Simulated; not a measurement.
**Step by step: formation energy of AlCo (CsCl type, Pm-3m) from the elements**

Subject: the formation energy of AlCo (CsCl type, Pm-3m) from the elements. Reaction: Co (hcp) + Al (fcc) → AlCo (CsCl type). Negative: the products are lower in energy. The value is per atom of the solid.

AlCo (CsCl type, Pm-3m), 2 atoms in the cell; spin state with PBE: no moments. Conventional cell: a = b = c = 2.853 Å, α = β = γ = 90.00°.

Co (hcp, P6₃/mmc), 2 atoms in the cell; spin state with PBE: parallel moments, net moment 3.2 μB a cell.

Method: PAW, neutral cells at 0 K with nuclei at rest, on structures from PBE. The program runs with its PAW set soft_1. A dispersion term (D3(BJ), or D4 for r2SCAN) was computed beside these levels and is taken off wherever the name lacks it. Spin states are those reached from the starting moments, not proven ground states.

Total energies of the cells in eV, at zero smearing width. They compare only within one column; the weights balance every element.

```json
[
 {"cell": "AlCo (CsCl type)", "atoms": "2", "weight": "+2", "PBE": "-5664.84443"},
 {"cell": "Co (hcp)", "atoms": "2", "weight": "−1", "PBE": "-10252.31499"},
 {"cell": "Al (fcc)", "atoms": "1", "weight": "−2", "PBE": "-537.50448"}
]
```

PBE: 2 × (-5664.84443) − (-10252.31499) − 2 × (-537.50448) = -2.365 eV; dividing by 4 atoms gives -0.59 eV/atom.

What follows from the PBE value: A formula unit of AlCo has 2 atoms, so it forms with -0.5912 × 2 = -1.182 eV, or -114.0 kJ/mol at 96.485 kJ/mol per eV.
